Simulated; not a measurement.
Input:

```
CELL_PARAMETERS angstrom
      3.97701     0.00000     0.00000
      1.98851     3.44419     0.00000
      1.98851    -1.14806     3.32017
ATOMIC_POSITIONS crystal
  Na 0.00000 0.00000 0.00000
  Cl 0.00000 0.50000 0.50000
```

No spin polarisation.

Computed with PBE, no spin-orbit coupling. Settings: 10×10×10 k-points, 0.05 eV Fermi–Dirac smearing.

**Question.** Estimate the mean in-plane stress (compression positive).

**Answer.** +0.6 GPa.

**Question.** What is the computed valence-band top at Γ (three highest levels, from the VBM)?

**Answer.** 0.00, 0.00, -0.08 eV.

**Question.** Predict the band gap.

**Answer.** 5.02 eV.

**Question.** What is the computed electron mass?

**Answer.** 0.40 mₑ (at Γ).

The cells carry an imposed strain or load. Effective masses come from finite differences of ±0.01 Å⁻¹. Stability against distortions was not tested. The cell was made from NaCl in the rock salt structure (space group Fm-3m, No. 225) by this change: biaxial strain −1.25 %, plane normal [111], relaxed out of plane.
